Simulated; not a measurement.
Base system: BaS in the rock salt structure (space group Fm-3m, No. 225; a = 6.429 Å). Axes: x, y, z lie along the cube axes.

Level of theory: PBE (PAW, spin-orbit coupling left out).

Modification: the cell is scaled by 0.9900 in all directions, atoms relaxed at fixed cell.

Question: Predict the stress tensor and what it implies for the stiffness.

Answer: Stress of the strained cell less that of the base (GPa, compression positive):
```
   1.35    0.00    0.00
   0.00    1.35    0.00
   0.00    0.00    1.35
```

Then B = −ΔP/(ΔV/V₀) with ΔV/V₀ = -0.0297 gives secant stiffness values (nonlinear terms included at this strain): B ≈ 45 GPa.

Whether these cells are dynamically stable was not tested.
